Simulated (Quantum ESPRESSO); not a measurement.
## Parameter sweep on HfTiW₄ (F-43m, 6 atoms in the cell)

```yaml
crystal:
  lattice:
    - [0.00000, 3.78080, 3.78080]
    - [3.78080, 0.00000, 3.78080]
    - [3.78080, 3.78080, 0.00000]
  atoms:
    - { symbol: Hf, position: [0.75000, 0.75000, 0.75000] }
    - { symbol: Ti, position: [0.00000, 0.00000, 0.00000] }
    - { symbol: W, position: [0.37496, 0.37496, 0.37496] }
    - { symbol: W, position: [0.87512, 0.37496, 0.37496] }
    - { symbol: W, position: [0.37496, 0.37496, 0.87512] }
    - { symbol: W, position: [0.37496, 0.87512, 0.37496] }
```

Base run A: PBEsol, PseudoDojo standard norm-conserving (PBESOL) pseudopotentials in Quantum ESPRESSO, self-consistent single point.

Its settings: ecutwfc = 85 Ry; occupations = smearing; smearing = marzari-vanderbilt; degauss = 0.0073499 Ry; potentials = {Hf: Hf.upf, Ti: Ti.upf, W: W.upf}; K_POINTS = automatic 4 4 4 1 1 1; conv_thr = 1e-10 Ry; mixing_beta = 0.7.

The starting cell comes from a database of computed structures (which also holds hypothetical and non-ambient phases and stackings), without a prior relaxation at this level. Spin polarisation is off. In the base run, with a pressure of about -8 GPa the cell is away from its equilibrium volume at this level.

ΔF is the free energy per atom less that of run A. 

```csv
run,degauss,ΔF (meV/atom),pressure (GPa),largest force (eV/Å),TS (meV/atom)
A,0.0073499 Ry,0.00,-7.51,0.012,0.1
B,0.000146997 Ry,-0.42,-7.53,0.012,0.0
C,0.000734986 Ry,3.5,-7.49,0.012,0.0
D,0.0018375 Ry,-0.22,-7.60,0.012,-0.3
E,0.0036749 Ry,-0.04,-7.56,0.012,-0.2
F,0.011025 Ry,-0.12,-7.49,0.012,0.4
G,0.0147 Ry,-0.20,-7.49,0.012,0.0
H,0.02205 Ry,0.82,-7.59,0.014,-7.6
```

Run C against A: The free energy goes up by 3.5 meV/atom. This is a numerical artefact, not an effect of the smearing width: at this narrow smearing the code missed the right Fermi level, and the occupations sum to 80.0013 electrons instead of 80. The pressure hardly changes (-7.51 to -7.49 GPa) and the largest force stays at 0.012 eV/Å.

Run F against A: The free energy hardly moves (within 1 meV/atom), the pressure hardly changes (-7.51 to -7.49 GPa) and the largest force stays at 0.012 eV/Å.

Run B against A: The free energy stays essentially unchanged (within 1 meV/atom), the pressure moves little (-7.51 to -7.53 GPa) and the largest force stays at 0.012 eV/Å.

Left out of this page: 2 runs of the series unsound by tests on forces, stress, charge or solver warnings.
